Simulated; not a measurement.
Start of a relaxation of fcc Al (1 1 1) on beta Si3N4 (0 0 1) (film strained to the substrate, faces as cut), prepared with a machine-learned potential:

```
CELL_PARAMETERS angstrom
      7.66371     0.00000    -0.02439
      3.83185     6.63697    -0.09957
     -1.03638     1.33468    24.66927
ATOMIC_POSITIONS crystal
  Si 0.21522 0.53944 0.10463
  Si 0.42413 0.73405 0.04481
  Si 0.26357 0.12396 0.10445
  Si 0.84434 0.34682 0.04412
  Si 0.80686 0.77236 0.04439
  Si 0.62894 0.17330 0.10448
  N  0.36851 0.27910 0.10344
  N  0.69066 0.61925 0.03866
  N  0.36395 0.65448 0.10468
  N  0.33696 0.98548 0.04712
  N  0.99960 0.27129 0.10431
  N  0.67423 0.26758 0.04677
  N  0.05843 0.60652 0.04683
  N  0.74585 0.90955 0.10395
  Si 0.24246 0.52499 0.22387
  Si 0.45408 0.71408 0.16450
  Si 0.28645 0.11158 0.22368
  Si 0.86781 0.34312 0.16406
  Si 0.82494 0.75745 0.16424
  Si 0.65528 0.15563 0.22342
  N  0.39439 0.26431 0.22269
  N  0.71508 0.60534 0.16121
  N  0.39289 0.63630 0.22350
  N  0.34214 0.97518 0.16464
  N  0.02446 0.26195 0.22302
  N  0.71809 0.23165 0.16411
  N  0.08617 0.60839 0.16444
  N  0.76679 0.89386 0.22292
  Si 0.26758 0.50983 0.34186
  Si 0.48001 0.69801 0.28280
  Si 0.31205 0.09606 0.34172
  Si 0.89348 0.32866 0.28239
  Si 0.84895 0.74214 0.28257
  Si 0.68079 0.14006 0.34114
  N  0.42005 0.24886 0.34229
  N  0.74071 0.58953 0.28181
  N  0.41768 0.62146 0.34211
  N  0.36768 0.95958 0.28278
  N  0.05032 0.24573 0.34160
  N  0.74426 0.21625 0.28207
  N  0.11065 0.59347 0.28268
  N  0.79220 0.87831 0.34152
  Si 0.29332 0.49581 0.45994
  Si 0.50569 0.68254 0.40097
  Si 0.33741 0.08013 0.46018
  Si 0.91918 0.31234 0.40052
  Si 0.87430 0.72661 0.40074
  Si 0.70458 0.12455 0.45868
  N  0.44438 0.23415 0.46209
  N  0.76706 0.57315 0.40213
  N  0.44277 0.60812 0.46075
  N  0.39411 0.94419 0.40132
  N  0.07605 0.22855 0.46008
  N  0.76894 0.20102 0.40018
  N  0.13623 0.57806 0.40117
  N  0.81757 0.86294 0.45987
  Si 0.31362 0.49156 0.57955
  Si 0.53317 0.66626 0.52042
  Si 0.35635 0.06778 0.58065
  Si 0.94567 0.29573 0.51962
  Si 0.89687 0.71540 0.52037
  Si 0.73448 0.11471 0.57802
  N  0.46636 0.22533 0.58422
  N  0.79537 0.55707 0.52263
  N  0.47412 0.58408 0.57842
  N  0.42364 0.92908 0.52069
  N  0.09856 0.19654 0.57882
  N  0.78746 0.19287 0.51686
  N  0.16052 0.56381 0.51947
  N  0.83307 0.85754 0.57735
  Al 0.12397 0.41690 0.68393
  Al 0.61400 0.54809 0.65023
  Al 0.21165 0.74982 0.68359
  Al 0.84504 0.78794 0.65369
  Al 0.44806 0.93291 0.67885
  Al 0.97079 0.15671 0.64379
  Al 0.53428 0.26717 0.68095
  Al 0.55274 0.07122 0.77055
  Al 0.13533 0.19290 0.76920
  Al 0.71125 0.36398 0.76518
  Al 0.28789 0.49267 0.77415
  Al 0.84068 0.64353 0.76426
  Al 0.42050 0.77432 0.77616
  Al 0.97162 0.93545 0.76607
  Al 0.05582 0.69087 0.86176
  Al 0.63958 0.83958 0.86076
  Al 0.21490 0.97250 0.86639
  Al 0.78338 0.12724 0.85897
  Al 0.35486 0.25457 0.86791
  Al 0.93377 0.40270 0.86046
  Al 0.49573 0.53065 0.86735
  Al 0.54017 0.30508 0.97455
  Al 0.12711 0.49078 0.97456
  Al 0.69298 0.60958 0.94723
  Al 0.26544 0.73630 0.95360
  Al 0.79673 0.92451 0.95240
  Al 0.35216 0.08054 0.97435
  Al 0.96408 0.18592 0.95393
```

The numbers are results of PBE (plane waves to 420 eV, PAW), not measurements. Spin–orbit coupling is left out; the runs are not spin-polarised. Its k-point mesh 4×4×1, Fermi–Dirac width 0.05 eV.

Held fixed: cell quantities a, b, gamma; free forces relaxed under 0.04 eV/Å.

Question: What does it relax into, and how much energy is released?

Answer: The energy falls by 2.468 eV, and the end has space group P1.

```
CELL_PARAMETERS angstrom
      7.66235    -0.00299    -0.14641
      3.82950     6.63178    -0.31105
     -1.43091     0.76906    24.22542
ATOMIC_POSITIONS crystal
  Si 0.21187 0.51489 0.10117
  Si 0.41635 0.69971 0.04091
  Si 0.26830 0.09841 0.10091
  Si 0.84866 0.31509 0.04050
  Si 0.79994 0.74811 0.04072
  Si 0.62767 0.15483 0.10066
  N  0.36903 0.25623 0.10076
  N  0.68658 0.58714 0.03178
  N  0.35984 0.63049 0.10179
  N  0.34534 0.95204 0.04256
  N  0.00472 0.24524 0.10140
  N  0.66906 0.24211 0.04180
  N  0.05291 0.56893 0.04278
  N  0.74407 0.89141 0.10145
  Si 0.24176 0.51908 0.22261
  Si 0.45521 0.69640 0.16184
  Si 0.29457 0.10168 0.22246
  Si 0.87354 0.32819 0.16157
  Si 0.82307 0.74702 0.16170
  Si 0.65885 0.15468 0.22232
  N  0.39837 0.25851 0.22267
  N  0.71666 0.59043 0.15863
  N  0.39614 0.62691 0.22241
  N  0.35004 0.95726 0.16224
  N  0.03218 0.25584 0.22213
  N  0.71772 0.22325 0.16192
  N  0.08405 0.59147 0.16236
  N  0.76685 0.89240 0.22219
  Si 0.27032 0.52160 0.34354
  Si 0.48550 0.69658 0.28288
  Si 0.32375 0.10355 0.34342
  Si 0.90330 0.33209 0.28264
  Si 0.84988 0.75013 0.28276
  Si 0.68811 0.15712 0.34330
  N  0.42748 0.26078 0.34400
  N  0.74615 0.59291 0.28218
  N  0.42456 0.62921 0.34339
  N  0.37780 0.95846 0.28299
  N  0.06178 0.25772 0.34311
  N  0.74904 0.22450 0.28278
  N  0.11185 0.59595 0.28306
  N  0.79583 0.89523 0.34318
  Si 0.30007 0.52556 0.46462
  Si 0.51476 0.69904 0.40386
  Si 0.35053 0.10672 0.46449
  Si 0.93185 0.33462 0.40356
  Si 0.87905 0.75202 0.40371
  Si 0.71839 0.15737 0.46433
  N  0.45693 0.26332 0.46755
  N  0.77524 0.59520 0.40351
  N  0.45589 0.63049 0.46426
  N  0.40676 0.96131 0.40399
  N  0.08954 0.26229 0.46380
  N  0.77746 0.22683 0.40376
  N  0.14144 0.59785 0.40405
  N  0.82354 0.89650 0.46391
  Si 0.32472 0.53900 0.58568
  Si 0.54593 0.69895 0.52552
  Si 0.37377 0.10575 0.58548
  Si 0.96175 0.33890 0.52500
  Si 0.90522 0.75542 0.52524
  Si 0.75719 0.15429 0.58526
  N  0.48691 0.26686 0.59443
  N  0.80458 0.59754 0.52542
  N  0.50450 0.61164 0.58435
  N  0.42950 0.96238 0.52475
  N  0.12073 0.28472 0.58339
  N  0.81372 0.22337 0.52437
  N  0.16881 0.60862 0.52478
  N  0.82790 0.90206 0.58352
  Al 0.05716 0.40865 0.65450
  Al 0.63898 0.57069 0.65639
  Al 0.19728 0.69527 0.67650
  Al 0.79968 0.82676 0.65502
  Al 0.38037 0.97051 0.67817
  Al 0.92319 0.14976 0.67720
  Al 0.49903 0.27064 0.67812
  Al 0.56568 0.04154 0.76842
  Al 0.12528 0.18807 0.76691
  Al 0.69773 0.34049 0.76605
  Al 0.25999 0.46941 0.76634
  Al 0.83311 0.62060 0.76509
  Al 0.41248 0.74653 0.76582
  Al 0.97814 0.90012 0.76589
  Al 0.04756 0.66473 0.85948
  Al 0.60851 0.81181 0.85773
  Al 0.19608 0.95261 0.86048
  Al 0.76029 0.10718 0.86037
  Al 0.34064 0.23195 0.86100
  Al 0.91286 0.38351 0.85973
  Al 0.47465 0.51359 0.86007
  Al 0.53492 0.28246 0.96971
  Al 0.11673 0.44500 0.97169
  Al 0.67466 0.58274 0.94808
  Al 0.25055 0.70335 0.94913
  Al 0.79316 0.88370 0.94813
  Al 0.37359 0.02708 0.97101
  Al 0.97635 0.15836 0.94976
```
